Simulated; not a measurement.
Consider AlAs in the zinc blende structure (space group F-43m, No. 216; a = 5.7281 Å).

(Cell as relaxed with PBE.)

Levels (PAW, earlier PAW set): PBE (420 eV, scalar-relativistic without spin-orbit coupling); r2SCAN (500 eV, spin-orbit coupling left out).

Each level relaxes its own structure.

| quantity | PBE | r2SCAN |
|---|---|---|
| volume per atom | 23.49 Å³ | … |
| lattice parameter a | 5.728 Å | … |
| band gap | 1.50 eV | … |
| gap character | indirect, Γ → X | … |
| electron mass | 0.90 mₑ along k, 0.24 mₑ across | … |
| hole mass (degenerate bands, along [100]) | 0.11, 0.49, 0.49 mₑ | … |

Given the PBE results, estimate those of r2SCAN.


- volume per atom, r2SCAN: 22.86 Å³
- lattice parameter a, r2SCAN: 5.677 Å
- band gap, r2SCAN: 1.81 eV
- gap character, r2SCAN: indirect, Γ → X
- electron mass, r2SCAN: 0.82 mₑ along k, 0.24 mₑ across
- hole mass (degenerate bands, along [100]), r2SCAN: 0.14, 0.48, 0.48 mₑ

PBE's volume per atom lies 0.63 Å³ above r2SCAN's (2.8 %); PBE's lattice parameter a lies 0.0516 Å above r2SCAN's (0.9 %); PBE's band gap lies 0.31 eV below r2SCAN's; the two agree on the gap character. Neither level is exact; r2SCAN is the comparison here, not a measurement.

Masses are band curvatures over ±0.01 Å⁻¹ around the edge. Along k means along the line from Γ to the band edge. No phonon test of stability was made.
